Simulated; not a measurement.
**MgSe: strain along the normal**

MgSe (rock salt, Fm-3m, 20.485 Å³/atom and stress up to 0.01 GPa in the relaxed cell) under an equal strain ε in the (111) plane with the normal axis free, as in a coherent film. r2SCAN in a plane-wave DFT program (PAW, default set), 500 eV, 10×10×10 Γ-centred mesh, Fermi-Dirac smearing 0.05 eV; ions are relaxed, or left where forces stay under 0.02 eV/Å, within the symmetry of each cell.

Here s stands for strain and y for normal strain.

```
strain (%)  normal strain (%)
----------  -----------------
-1.25                    0.64
-0.83                    0.43
-0.42                    0.21
0.00                     0.00
0.42                    -0.23
0.83                    -0.44
1.25                    -0.65
2.50                        ?
```

Fit y of the 7 rows that show it with a straight line. Means: s 0, y -0.006. About the means, the sum of products is -2.5194 and the sum of squares of s is 4.8556; the slope is their ratio. Least squares gives y = -0.006 - 0.5189·s. Residuals (row less fit): -0.003, 0.005, -0.002, 0.006, -0.006, -0.003, 0.005; standard error 0.005 (degrees of freedom: 5). The slope, -0.519 ± 0.002, is the elastic response of the normal axis.

Task: Estimate the missing y (s = 2.50); what did the run itself give?

Result: y = -0.006 - 0.5189 × 2.50 = -1.303%. The calculation gives -1.29%, 0.013% above the prediction (0.7 % of the range of y in the table). The row lies outside the fitted rows, so this is an extrapolation. The scatter of the fitted rows lies at the last printed digit.

Rows are the converged runs of the series near zero and its far end; series whose fitted rows scatter by over a few per cent of the range, as at a crossing or softening among them, aren't shown in this form, nor equations of state whose B0' disagrees with the runs' pressures. Most that stay on the fit to the last digits aren't either.
